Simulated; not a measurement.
This input is the reference run, TaC in the rock salt structure (space group Fm-3m, No. 225; relaxed with 0.1 eV smearing), computed with plane-wave PAW DFT at the PBEsol level (420 eV), no spin-orbit coupling, earlier PAW set:

Input:
```yaml
crystal:
  lattice:
    - [0, 2.2200084763, 2.2200084763]
    - [2.2200084763, 0, 2.2200084763]
    - [2.2200084763, 2.2200084763, 0]
  atoms:
    - { symbol: C, position: [0, 0, 0] }
    - { symbol: Ta, position: [0.5, 0.5, 0.5] }
basis: { ecutwfc: 420, ecutrho_ratio: 4, xc_grid: 2, fft_grid_basis: typed }
kpoints: { mp_grid: { grid: [22, 22, 22] } }
hamiltonian:
  xc: pbesol
  dispersion: none
  pseudopotentials: { paw: { folder: ./paw }, kind: paw }
scf: { occupations: { method: fermi_dirac, width: 0.1 } }
relax: { f_tol: 0.005, max_steps: 30, cell: { stress_tol: 0.01 } }
output: { forces: true, stress: true }
checkpoint: { write: state.ck, write_every: 1000 }
```

Task: Write the input for this change: uniaxial stress, 5 GPa compression along x; all other stress components relax to zero.

Result: 
Input:
```yaml
crystal:
  lattice:
    - [0, 2.2200084763, 2.2200084763]
    - [2.2200084763, 0, 2.2200084763]
    - [2.2200084763, 2.2200084763, 0]
  atoms:
    - { symbol: C, position: [0, 0, 0] }
    - { symbol: Ta, position: [0.5, 0.5, 0.5] }
basis: { ecutwfc: 420, ecutrho_ratio: 4, xc_grid: 2, fft_grid_basis: typed }
kpoints: { mp_grid: { grid: [22, 22, 22] } }
hamiltonian:
  xc: pbesol
  dispersion: none
  pseudopotentials: { paw: { folder: ./paw }, kind: paw }
scf: { occupations: { method: fermi_dirac, width: 0.1 } }
relax: { f_tol: 0.005, max_steps: 50, cell: { stress_tol: 0.01, sigma_target: [5, 0, 0, 0, 0, 0] } }
output: { forces: true, stress: true }
checkpoint: { write: state.ck, write_every: 1000 }
```
This is the input that was run.

Load acts through the strain it causes; cell and atoms are relaxed under it. sigma_target is in GPa, compression positive, in the order xx, yy, zz, yz, xz, xy. Stability under load was not tested beyond the relaxation. The final runs are not spin-polarised.
